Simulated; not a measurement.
Starting structure for the (111) surface of fcc Cu, top plane shifted to the other hollow (bottom of the slab: a bare face, its two planes held).

```yaml
crystal:
  lattice:
    - [2.56680, 0.00000, 0.00000]
    - [-1.28340, 2.22291, 0.00000]
    - [0.00000, 0.00000, 27.00000]
  atoms:
    - { symbol: Cu, position: [0.33333, 0.66667, 0.29669] }
    - { symbol: Cu, position: [0.66667, 0.33333, 0.37431] }
    - { symbol: Cu, position: [0.00000, 0.00000, 0.45193] }
    - { symbol: Cu, position: [0.33333, 0.66667, 0.52955] }
    - { symbol: Cu, position: [0.66667, 0.33333, 0.60717] }
    - { symbol: Cu, position: [0.33333, 0.66667, 0.70331] }
```

Computed with PBE (plane waves to 420 eV, PAW).

Model: 6-atom slab, 11.0 Å thick at the start with caps and adatoms (thin: gaps and levels are the slab's own), 17x17x1 mesh, Fermi-Dirac 0.1 eV, dipole correction, 2 atoms held, the rest relaxed; symmetry of the start imposed; no spin, no spin-orbit, no U. Held atoms (counted from 1): 1, 2.

Question: Which atoms move most when this structure relaxes, how far, and what energy is gained?

Answer: the energy falls by 0.24 eV. In PBE it lies 0.01 eV a 1x1 cell over the lowest computed structure of the same composition (clean 1x1). Moves over a fifth of the largest (Å, atoms counted from 1):

```tsv
atom	Δx	Δy	Δz
Cu6	0.00	0.00	-0.51
```

Path of the relaxation:

| step | E − E_final (eV) | largest force component (eV/Å) |
|---|---|---|
| 1 | 0.239 | 0.621 |
| 2 | 0.089 | 0.548 |
| 3 | 0.016 | 0.309 |
| 4 | 0.000 | 0.041 |
| 5 | 0.000 | 0.003 |
